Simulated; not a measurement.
# A computed series for TiAl: response to strain

Base system: TiAl (space group P4/mmm, No. 123; relaxed with 0.1 eV smearing).

```
CELL_PARAMETERS angstrom
      2.82388     0.00000     0.00000
      0.00000     2.82388     0.00000
      0.00000     0.00000     4.07463
ATOMIC_POSITIONS crystal
  Al 0.50000 0.50000 0.50000
  Ti 0.00000 0.00000 0.00000
```

Cartesian axes are those of the cell as printed.

Strains are applied to the cell and any free atomic positions relax; under biaxial strain the out-of-plane vector relaxes too.

Levels (PAW, earlier PAW set): PBE (420 eV, no SOC); r2SCAN (500 eV, no SOC).

The base cell above is that of PBE; each level relaxes its own structures.

Notes on the quantities. pressure: mean of the normal stresses, compression positive.

| case | pressure, PBE | pressure, r2SCAN |
|---|---|---|
| biaxial strain −4.36 %, plane normal [001], relaxed out of plane | 5.8 GPa | 6.4 GPa |
| biaxial strain −2.66 %, plane normal [001], relaxed out of plane | 3.4 GPa | 3.7 GPa |
| biaxial strain −0.72 %, plane normal [001], relaxed out of plane | 0.8 GPa | 0.9 GPa |
| biaxial strain +1.75 %, plane normal [001], relaxed out of plane | -1.8 GPa | -2.0 GPa |
| biaxial strain +2.58 %, plane normal [001], relaxed out of plane | -2.5 GPa | -2.8 GPa |
| biaxial strain +3.37 %, plane normal [001], relaxed out of plane | -3.0 GPa | -3.4 GPa |
| isotropic strain +0.81 % | -2.6 GPa | -2.8 GPa |
| isotropic strain +1.07 % | -3.4 GPa | -3.6 GPa |
| uniaxial strain ε_xx = +0.94 % | -1.0 GPa | -1.1 GPa |
| strain tensor (xx, yy, zz, yz, xz, xy) = (+1.77, +1.61, +0.10, +1.20, +0.52, +1.34) % | -3.5 GPa | -3.8 GPa |
| tensor shear ε_yz = −3.64 % | 0.8 GPa | 0.8 GPa |
| strain tensor (xx, yy, zz, yz, xz, xy) = (+1.41, −0.64, −0.86, −0.49, −1.46, +0.71) % | 0.3 GPa | 0.3 GPa |

The two levels differ by at most about 0.6 GPa. Near ties aside, they put the cases in the same order.

Stability against distortions was not tested. The final runs are not spin-polarised.
